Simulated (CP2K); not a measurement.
# A worked fit of the energy against the vacuum, with one run withheld: a (001) slab of SrO (cut from a parent of space group no. 225; 4 atoms in the cell)

```
CELL_PARAMETERS angstrom
      3.63043     0.00000     0.00000
     -3.63043     3.63043     0.00000
      0.00000     0.00000    32.56719
ATOMIC_POSITIONS crystal
  O  0.00000 0.50000 0.53941
  O  0.00000 0.00000 0.46059
  Sr 0.00000 0.00000 0.53941
  Sr 0.00000 0.50000 0.46059
```

Method of the run: PBEsol, GPW, DZVP-MOLOPT-SR-GTH basis, GTH-PBE potentials (GTH_POTENTIALS) in CP2K.

Base settings: CUTOFF = 500 Ry; REL_CUTOFF = 60 Ry; SMEAR/METHOD = FERMI_DIRAC; ELECTRONIC_TEMPERATURE = 580.23 K; KPOINTS/SCHEME = MONKHORST-PACK 4 4 1; GAMMA_CENTERED = T; XC_FUNCTIONAL = PBE:PBESOL; O/BASIS_SET = DZVP-MOLOPT-SR-GTH-q6; O/POTENTIAL = GTH-PBE-q6; Sr/BASIS_SET = DZVP-MOLOPT-SR-GTH-q10.

The last step of the ladder, which sets the zero, is vacuum between outermost atoms (Å) = 30.0.

The starting cell has typed, rounded lattice constants, without a prior relaxation at this level. The slab is cut from that crystal, and its faces are unrelaxed. Its lattice was rescaled by up to half a per cent. Spin polarisation is off, though cut faces can carry moments; a gap of a slab can lie between surface states. Values carry the incompleteness of an atom-centred basis. The potentials were made for another functional than the one used.

An empirical form: the interaction of two facing surfaces decays exponentially with the gap, by the tails of the wave functions or, on ionic faces, by the in-plane pattern of charges: ln|ΔF| = a + b·d. One k-point is taken across the vacuum.

```
vacuum (Å)  size of F less the last step's (meV/atom)  ln of it
----------  -----------------------------------------  --------
3.0                                            176.36     5.173
4.0                                             68.31     4.224
5.0                                             28.00     3.332
6.0                                                 ?         ?
7.0                                              3.75     1.322
```

Q: Fit the line to the 4 rows given and predict the withheld one.

A: Means: x̄ = 4.7500, ȳ = 3.5127. Σ(x − x̄)(y − ȳ) = -8.413 and Σ(x − x̄)² = 8.750, so b = -0.9615 and a = ȳ − b·x̄ = 8.0798; the decay length is 1.04 Å. The largest residual of the fitted rows is 0.060. At x = 6.0 the line gives 2.311, that is 10.1 meV/atom. The run gave 10.04 meV/atom, a miss of 0.06 meV/atom (1 %). The table is a window of a longer ladder. The rows were chosen because the form fits them, the withheld one included, so this shows the method and is no test of the form.

Left out of this page: 7 runs of the series outside the window shown, repeating another row's setting, or not comparable.
